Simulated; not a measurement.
# CuI, response to strain

The reference is CuI in the zinc blende structure (space group F-43m, No. 216; a = 6.0778 Å). Axes: x, y, z lie along the cube axes.

Strains are applied to the cell and any free atomic positions relax.

All numbers come from PBE, no spin-orbit coupling, earlier PAW set.

Candidates:
(a) tensor shear ε_xy = +0.48 %
(b) tensor shear ε_xz = +3.33 %
(c) strain tensor (xx, yy, zz, yz, xz, xy) = (+0.37, +0.50, −2.63, +0.94, +0.62, +0.41) %
(d) strain tensor (xx, yy, zz, yz, xz, xy) = (−0.02, −0.36, −0.48, +0.14, +1.29, −0.49) %

Notes on the quantities. energy relative to the base: free energy F.

Question: Order them by energy relative to the base, lowest first.

Answer: (a) tensor shear ε_xy = +0.48 % (+0.2 meV/atom), (d) strain tensor (xx, yy, zz, yz, xz, xy) = (−0.02, −0.36, −0.48, +0.14, +1.29, −0.49) % (+1.7 meV/atom), (c) strain tensor (xx, yy, zz, yz, xz, xy) = (+0.37, +0.50, −2.63, +0.94, +0.62, +0.41) % (+3.2 meV/atom), (b) tensor shear ε_xz = +3.33 % (+8.5 meV/atom)

Stability against distortions was not tested. The final runs are not spin-polarised.
